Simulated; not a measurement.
(InP)7/(MgS)7 zinc blende (110) superlattice on InP (MgS held in this type, which need not be the stable form), space group Pmm2.

The geometry comes from a PBE relaxation.

```
CELL_PARAMETERS angstrom
      4.21475     0.00000     0.00000
      0.00000     5.95575     0.00000
      0.00000     0.00000    28.43195
ATOMIC_POSITIONS crystal
  In 0.00000 0.00300 0.00345
  P  0.50000 0.24724 0.99815
  In 0.50000 0.48304 0.07384
  P  0.00000 0.73475 0.07431
  In 0.00000 0.98589 0.14840
  P  0.50000 0.23631 0.14843
  In 0.50000 0.48600 0.22254
  P  0.00000 0.73587 0.22254
  In 0.00000 0.98589 0.29667
  P  0.50000 0.23631 0.29665
  In 0.50000 0.48304 0.37123
  P  0.00000 0.73475 0.37076
  In 0.00000 0.00300 0.44163
  P  0.50000 0.24724 0.44692
  Mg 0.50000 0.51316 0.51705
  S  0.00000 0.75121 0.51743
  Mg 0.00000 0.01914 0.58535
  S  0.50000 0.25478 0.58603
  Mg 0.50000 0.51751 0.65417
  S  0.00000 0.75640 0.65382
  Mg 0.00000 0.01734 0.72254
  S  0.50000 0.25598 0.72254
  Mg 0.50000 0.51751 0.79091
  S  0.00000 0.75640 0.79125
  Mg 0.00000 0.01914 0.85972
  S  0.50000 0.25478 0.85904
  Mg 0.50000 0.51316 0.92803
  S  0.00000 0.75121 0.92765
```

Calculation: HSE06 with spin-orbit coupling (plane waves to 420 eV, PAW).  Its k-point mesh 4×3×1, Fermi–Dirac width 0.01 eV. HSE06 ran on meshes of its own (4×3×1); its edges and gaps are taken over the mesh and over extra points off it, mostly where PBE has its edges.

**Question.** List the levels next to the gap at (0.000, 0.000, 0.500) of this cell's own (folded) zone, from the top of the valence band (the table ends after a fixed count of bands, which can cut a degenerate set).

**Answer.** 
| band | E − E_v (eV) |
|---|---|
| v8 | -0.449 |
| v7 | -0.449 |
| v6 | -0.193 |
| v5 | -0.193 |
| v4 | -0.167 |
| v3 | -0.167 |
| v2 | 0.000 |
| v1 | 0.000 |
| c1 | 1.615 |
| c2 | 1.615 |
| c3 | 2.181 |
| c4 | 2.181 |
| c5 | 2.661 |
| c6 | 2.661 |
| c7 | 2.843 |
| c8 | 2.843 |
